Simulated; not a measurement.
W on the 1x1 (10-10) surface of wurtzite AlN (cut with top plane Al + N), one in a 2x1 cell, energies for each (31.4 Å²). Energies are against an atom of bcc W, without zero-point or thermal terms; each row is named by its start (#2, #3: further inequivalent places of a kind).

Computed with PBE (plane waves to 420 eV, PAW).

Set-up: 33 atoms, 8.9 Å thick at the start under the adsorbate (thin: gaps and levels are the slab's own); mesh 3x4x1; 0.01 eV smearing; dipole correction on; 16 atoms held, the rest relaxed; each run with such symmetry as its start has; spin-polarised, no spin-orbit, no U, no dispersion correction.

A negative adsorption energy means that the adsorbate is more stable on the surface than in its reference. Starts that drift may end in the same place. Heights count from the host atoms within 0.3 Å of the top one.

```csv
starting site,E_ads (eV),height (Å),nearest host atom (Å),bonded to,change of the vacuum step (eV),lateral drift (Å),moment (μB)
top N,5.58,2.01,N 2.01,Al + N,-0.29,0.2,4.0
top Al,5.58,2.01,N 2.00,Al + N,-0.27,1.5,4.0
top Al #2,4.92,1.24,N 2.12,3 Al + 2 N,0.06,0.4,2.0
hollow Al-Al-N-N,4.88,1.38,N 2.06,3 Al + 2 N,0.30,0.6,2.0
hollow beside Al,5.10,1.72,N 2.00,3 Al + N,-0.34,0.8,4.0
bridge Al-Al-Al-N (span 3.1 Å),4.88,1.38,N 2.06,3 Al + 2 N,0.29,0.6,2.0
```
